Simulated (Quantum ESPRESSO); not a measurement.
Worked example: self-consistent single point of ZnGa₂Se₄ (I-4, 7 atoms in the cell) in Quantum ESPRESSO.

Method: LDA (PZ), GBRV 1.5 ultrasoft (LDA) pseudopotentials (plane waves; Quantum ESPRESSO).

```
CELL_PARAMETERS angstrom
     -2.73430     2.73430     5.38515
      2.73430    -2.73430     5.38515
      2.73430     2.73430    -5.38515
ATOMIC_POSITIONS crystal
  Zn 0.50000 0.50000 0.00000
  Ga 0.25000 0.75000 0.50000
  Ga 0.00000 0.00000 0.00000
  Se 0.63213 0.12506 0.02155
  Se 0.87494 0.89649 0.50707
  Se 0.10351 0.61058 0.97845
  Se 0.38942 0.36787 0.49293
```

Reference input (self-consistent single point, DFT, PBEsol, plane waves, GBRV 1.5 ultrasoft (PBESOL) pseudopotentials): ecutwfc = 50 Ry; ecutrho = 250 Ry; occupations = smearing; smearing = fermi-dirac; degauss = 0.0036749 Ry; potentials = {Zn: zn_pbesol_v1.uspp.F.UPF, Ga: ga_pbesol_v1.4.uspp.F.UPF, Se: se_pbesol_v1.uspp.F.UPF}; K_POINTS = automatic 3 3 3 0 0 0; conv_thr = 1e-10 Ry; mixing_beta = 0.7. This run's input differs from it in these lines:

```diff
@@ -23,5 +23,5 @@
 ATOMIC_SPECIES
-Zn    65.3800  zn_pbesol_v1.uspp.F.UPF
-Ga    69.7230  ga_pbesol_v1.4.uspp.F.UPF
-Se    78.9710  se_pbesol_v1.uspp.F.UPF
+Zn    65.3800  zn_lda_v1.uspp.F.UPF
+Ga    69.7230  ga_lda_v1.4.uspp.F.UPF
+Se    78.9710  se_lda_v1.uspp.F.UPF
 ATOMIC_POSITIONS alat
```

Log, with long lists cut:

```
     Self-consistent Calculation

     iteration #  1     ecut=    50.00 Ry     beta= 0.70

     total energy              =   -1421.57946438 Ry
     estimated scf accuracy    <      51.59999462 Ry

     iteration #  2     ecut=    50.00 Ry     beta= 0.70

     total energy              =   -1447.26450310 Ry
     estimated scf accuracy    <     182.19370567 Ry

     iteration #  3     ecut=    50.00 Ry     beta= 0.70

     total energy              =   -1466.52874159 Ry
     estimated scf accuracy    <      14.40944465 Ry

   [... 11 blocks of this kind left out ...]

     iteration # 15     ecut=    50.00 Ry     beta= 0.70

     total energy              =   -1464.25126390 Ry
     estimated scf accuracy    <          5.2E-10 Ry

     iteration # 16     ecut=    50.00 Ry     beta= 0.70
     End of self-consistent calculation

     the Fermi energy is     6.9105 ev

!    total energy              =   -1464.25126390 Ry
     estimated scf accuracy    <          2.9E-11 Ry
     smearing contrib. (-TS)   =      -0.00000000 Ry
     internal energy E=F+TS    =   -1464.25126389 Ry

     convergence has been achieved in  16 iterations

     Forces acting on atoms (cartesian axes, Ry/au):

     atom    1 type  1   force =    -0.00000000   -0.00000000    0.00000000
     atom    2 type  2   force =    -0.00000000   -0.00000000   -0.00000000
     atom    3 type  2   force =    -0.00000000   -0.00000000    0.00000000
     atom    4 type  3   force =     0.01148154    0.00356212   -0.00521459
     atom    5 type  3   force =     0.00356212   -0.01148154    0.00521459
   [... lines left out ...]

     Total force =     0.026207     Total SCF correction =     0.000009

          total   stress  (Ry/bohr**3)                   (kbar)     P=        5.34
   0.00004021   0.00000000  -0.00000000            5.91        0.00       -0.00
  -0.00000000   0.00004021  -0.00000000           -0.00        5.91       -0.00
  -0.00000000   0.00000000   0.00002841           -0.00        0.00        4.18

   JOB DONE.
```

The run converged in 16 iterations. Against the reference run the pressure goes from 2.66 to 0.53 GPa, the largest force goes from 0.444 to 0.337 eV/Å and the gap on the mesh goes from 1.623 to 1.496 eV.

The starting cell comes from a database of computed structures (which also holds hypothetical and non-ambient phases and stackings), without a prior relaxation at this level. Its lattice was rescaled by a random factor within 2.5 % of one.

Cost on one core of a shared machine: roughly 3 min.
